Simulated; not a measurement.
The parent structure is PbS (space group P6_3/mmc, No. 194; a = 4.951 Å, c = 5.916 Å).

The values are results of PBEsol, no spin-orbit coupling, not measurements.

One change was made to it. Results:

The shortest interatomic distance decreases by 0.057 Å, from 2.858 Å to 2.801 Å; the band gap shrinks by 0.11 eV to 1.18 eV.

Question: Name the change that was made.
A. P = 3 GPa
B. P = 50 GPa
C. P = 30 GPa
D. P = −2 GPa

Answer: A, P = 3 GPa. For comparison, the band gap in the other runs: P = 50 GPa gives zero; P = 30 GPa gives zero; P = −2 GPa gives 1.36 eV.

With Pb present, leaving out spin-orbit coupling can shift gaps and masses markedly. Each relaxation kept the symmetry of its starting cell; stability was not tested. The base started as wurtzite (P6_3mc) and relaxed at this level to a flattened, five-coordinate P6_3/mmc cell. This cell is hypothetical: PbS has the rock-salt structure at ambient pressure. Whether a small gap is open or closed can change with the level of theory.
